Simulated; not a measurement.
**LiTaO3, response to strain**

The parent structure is LiTaO$_{3}$ (space group R3c, No. 161).

```xyz
10
Lattice="2.5959 1.4987 4.6407 -2.5959 1.4987 4.6407 0.0000 -2.9975 4.6407" Properties=species:S:1:pos:R:3 pbc="T T T"
Li     0.0000     0.0000     9.8243
Li     0.0000     0.0000     2.8633
Ta     0.0000     0.0000    13.7518
Ta     0.0000     0.0000     6.7908
O     -0.6322     1.4571     8.1503
O      1.5780    -0.1810     8.1503
O     -0.9457    -1.2761     8.1503
O      1.0179     1.3178     5.8299
O      0.6322    -1.5404     5.8299
O     -1.6502     0.2227     5.8299
```

Cartesian axes are those of the cell as printed.

Strains are applied to the cell and any free atomic positions relax; under biaxial strain the out-of-plane vector relaxes too.

Levels (PAW): PBE (420 eV, no spin-orbit coupling); r2SCAN (500 eV, no spin-orbit coupling).

The base cell above is that of PBE; each level relaxes its own structures.

Notes on the quantities. energy relative to the base: free energy F.

| case | energy relative to the base, PBE | energy relative to the base, r2SCAN |
|---|---|---|
| biaxial strain +1.44 %, plane normal [001], relaxed out of plane | +3.1 meV/atom | +3.2 meV/atom |
| biaxial strain +2.44 %, plane normal [001], relaxed out of plane | +8.5 meV/atom | +9.0 meV/atom |
| isotropic strain +3.88 % | +43 meV/atom | +49 meV/atom |
| uniaxial strain ε_xx = −2.96 % | +6.8 meV/atom | +7.2 meV/atom |
| uniaxial strain ε_xx = −0.55 % | +0.2 meV/atom | +0.2 meV/atom |
| uniaxial strain ε_yy = −0.59 % | +0.3 meV/atom | +0.3 meV/atom |
| strain tensor (xx, yy, zz, yz, xz, xy) = (+0.33, +0.62, +0.86, −0.23, −1.14, −1.27) % | +4.4 meV/atom | +4.8 meV/atom |
| tensor shear ε_xy = −0.89 % | +0.9 meV/atom | +1.0 meV/atom |

The two levels differ by at most about 5.9 meV/atom. They put the cases in the same order.

No phonon test of stability was made.
